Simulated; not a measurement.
The parent structure is BeTe in the zinc blende structure (space group F-43m, No. 216).

```xyz
2
Lattice="0.0000 2.8319 2.8319 2.8319 0.0000 2.8319 2.8319 2.8319 0.0000" Properties=species:S:1:pos:R:3 pbc="T T T"
Te     4.2478     4.2478     4.2478
Be     0.0000     0.0000     0.0000
```

Cartesian axes are those of the cell as printed.

Computed with PBE (PAW; 420 eV plane waves; no spin-orbit coupling), earlier PAW set.

It is then changed as follows: tensile biaxial strain of 0.94 % in the plane normal to [001], as in epitaxy on a mismatched substrate; the out-of-plane cell vector and the atoms relax.

Question: How does this affect the in-plane stress?

Answer: The mean in-plane stress (compression positive) is -1.0 GPa.

Question: Estimate the effect on the ratio −ε⊥/ε∥.

Answer: The ratio −ε⊥/ε∥ is 0.75.

Whether these cells are dynamically stable was not tested.
